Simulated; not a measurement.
Worked example: zone-centre phonon calculation of SrAl₂ (Imma, 6 atoms in the cell).

Computed with LDA (PW92), default PAW files made with PBE (plane waves).

```xyz
6
Lattice="-2.3920 3.9411 3.9329 2.3920 -3.9411 3.9329 2.3920 3.9411 -3.9329" Properties=species:S:1:pos:R:3 pbc="T T T"
Sr     2.3920     1.9706     0.3959
Sr     0.0000     1.9706     3.5370
Al     2.3920    -0.5402     2.6694
Al     0.0000     4.4814     1.2635
Al     0.0000     0.5402     6.6023
Al     2.3920     3.4009    -2.6694
```

Reference input (self-consistent single point, DFT, LDA (PW92), plane waves, default PAW files made with PBE): basis.ecutwfc = 30.9 Ry; kpoints.mp_grid.grid = 8 8 8; hamiltonian.xc = lda; hamiltonian.pseudopotentials = {kind: paw} (the program's default PAW files); scf.occupations.method = gaussian; scf.occupations.width = 0.0073 Ry. This run's input differs from it in these lines:

Input:
```diff
@@ -16,3 +16,3 @@
   mp_grid:
-    grid: [8, 8, 8]
+    grid: [4, 4, 4]
 hamiltonian:
@@ -25,6 +25,4 @@
     width: 0.0073 Ry
-output:
-  forces: true
-  eigenvalues: true
-  stress: true
+phonons:
+  method: dfpt
```

The program printed (abridged):

```
SCF iter   1: F=—  HF=-8941.954643 eV  |F-HF|=—  |Δ(HF+E_count)|=         —  Δρ=3.62e-3  dr2=1.23e-2  ethr=1.77e-3  ⟨swp⟩=9.9  Hψ=3716  notcnv=0
all-band conjugate gradients solve this SCF's bands
preconditioner: auto → none
SCF iter   2: F=—  HF=-8941.951370 eV  |F-HF|=—  |Δ(HF+E_count)|=   3.27e-3  Δρ=1.58e-3  dr2=2.12e-3  ethr=3.86e-5  ⟨swp⟩=2.1  Hψ=1030  notcnv=0
   [... lines left out ...]
SCF iter   6: F=—  HF=-8941.951064 eV  |F-HF|=—  |Δ(HF+E_count)|=   5.81e-5  Δρ=8.66e-6  dr2=8.48e-8  ethr=7.02e-9  ⟨swp⟩=2.6  Hψ=866  notcnv=0
SCF iter   7: F=—  HF=-8941.951064 eV  |F-HF|=—  |Δ(HF+E_count)|=   8.81e-9  Δρ=2.25e-6  dr2=4.49e-9  ethr=2.65e-10  ⟨swp⟩=3.0  Hψ=883  notcnv=0
SCF iter   8: F=—  HF=-8941.951064 eV  |F-HF|=—  |Δ(HF+E_count)|=   1.43e-9  Δρ=3.03e-7  dr2=2.10e-10  ethr=1.40e-11  ⟨swp⟩=2.4  Hψ=867  notcnv=0
SCF iter   9: F=-8941.951064 eV  HF=-8941.951064 eV  |F-HF|=0.00e0  |Δ(HF+E_count)|=  4.18e-11  Δρ=4.52e-8  dr2=2.42e-12  ethr=1.00e-12  ⟨swp⟩=10.0  Hψ=3465  notcnv=0
SCF 1 converged in 9 iterations: F = -8941.951064 eV  dr2 = 2.42e-12
DFPT response loops at Γ: preconditioner auto → Kerker (q_TF=auto, 2.113 Å⁻¹) (partly filled bands, converged f_vac=0.000) …
Free energy (F): -8941.951064 eV
Internal energy: -8941.943330 eV  (E = F + TS)
E sigma→0 (E₀):  -8941.947197 eV
Entropy (-TS):   -0.007734 eV (-1.289 meV/atom)
Fermi energy:    7.029478 eV
--- Phonons (Γ-DFPT): 6 representative perturbations + reference, on 24 of 64 k-points (Σ response iterations 18) ---
  k mesh reduced under 2 symmetry operations, with k and −k counted as one. Each operation leaves every solved displacement unchanged or reverses it
  ASR residual: 1.102e-4 → 0.000e0 eV/Å²; symmetrization residual: 1.287e-6 eV/Å²
  ASR residual per site (eV/Å²): 1.10e-4 1.10e-4 7.36e-6 7.36e-6 7.36e-6 7.36e-6
  Γ frequencies (cm⁻¹): 0.00 0.00 0.00 93.49 101.98 111.76 145.42 147.16 164.71 168.28 178.23 215.34 229.63 236.29 244.28 272.99 289.36 297.53
  non-analytic LO–TO correction: not included (Born effective charges unavailable; polar crystals: no LO–TO splitting at Γ)
```

The run converged in 9 iterations. 

Summary of the result:
```
Property                                                                                                                              Value
--------------------------------------------------------  ---------------------------------------------------------------------------------
Free energy E − TS (on the zero of these files)                                                                               -8941.9511 eV
Fermi level (on the code's own zero)                                                                                                7.03 eV
Zone-centre frequencies (cm⁻¹; negative means imaginary)  0, 0, 0, 93, 102, 112, 145, 147, 165, 168, 178, 215, 230, 236, 244, 273, 289, 298
```

The starting cell comes from a database of computed structures (which also holds hypothetical and non-ambient phases and stackings), without a prior relaxation at this level. Its lattice was rescaled by up to half a per cent.

Cost on one core of a shared machine: roughly 50 s.
